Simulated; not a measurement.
## Hypothetical fluorite HfSi2: thickness series

Start from HfSi$_{2}$ in the fluorite structure (space group Fm-3m, No. 225; a = 6.1830 Å; a hypothetical phase, not in the database extracts checked). Axes: x, y, z lie along the cube axes.

Free-standing slabs (3 atom(s) a layer) normal to [111] with 15 Å of vacuum; in-plane cell held at bulk, atoms relaxed. The slabs keep the lateral positions of fluorite but not its spacings along the normal: their atomic planes shift along it by different amounts, so the thickness grows unevenly and the series is no smooth approach to the bulk.

Level of theory: PBEsol, PAW, cutoff 420 eV, no spin-orbit coupling.

```tsv
variant	thickness between the outermost nuclei	shortest interatomic distance
base	–	2.677 Å
1 layer	1.72 Å	2.667 Å
2 layers	5.07 Å	2.591 Å
3 layers	9.45 Å	2.602 Å
4 layers	11.71 Å	2.583 Å
5 layers	13.79 Å	2.581 Å
6 layers	17.99 Å	2.539 Å
```

Whether these cells are dynamically stable was not tested. All final runs are without spin polarisation.
